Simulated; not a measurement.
Start of a relaxation of Y-slab on PtS2 (a run towards one local minimum of the spacing) (PtS2 octahedral (1T); facing atoms over hollows or bridges; layers strained to one cell):

```xyz
7
Lattice="3.5413 0.0000 0.0000 -1.7707 3.0669 0.0000 0.0000 0.0000 31.7900" Properties=species:S:1:pos:R:3 pbc="T T T"
S      1.7707     1.0223     9.0000
Pt     0.0000     0.0000    10.2300
S      0.0000     2.0446    11.4600
Y      1.7707     1.0223    14.3600
Y      0.0000     0.0000    17.1700
Y      1.7707     1.0223    19.9800
Y      0.0000     0.0000    22.7900
```

Level of theory: PBE+D3(BJ) (plane waves to 420 eV, PAW). No spin–orbit coupling. Its k-point mesh 15×15×1, Fermi–Dirac width 0.05 eV. A dipole correction is on.

Held fixed: the whole cell; x and y of atoms 6, 7 are held; free forces relaxed under 0.012 eV/Å.

### Question
What does it relax into, and how much energy is released?

### Answer
The energy falls by 0.557 eV, and the end has space group P3m1, which the start had and the run cannot lower; the largest move of an atom within the cell is 0.577 Å (S3).

```xyz
7
Lattice="3.5413 0.0000 0.0000 -1.7707 3.0669 0.0000 0.0000 0.0000 31.7900" Properties=species:S:1:pos:R:3 pbc="T T T"
S      1.7707     1.0223     9.3916
Pt     0.0000     0.0000    10.6411
S      0.0000     2.0446    12.0374
Y      1.7707     1.0223    14.0132
Y      0.0000     0.0000    16.7930
Y      1.7707     1.0223    19.6641
Y      0.0000     0.0000    22.4497
```
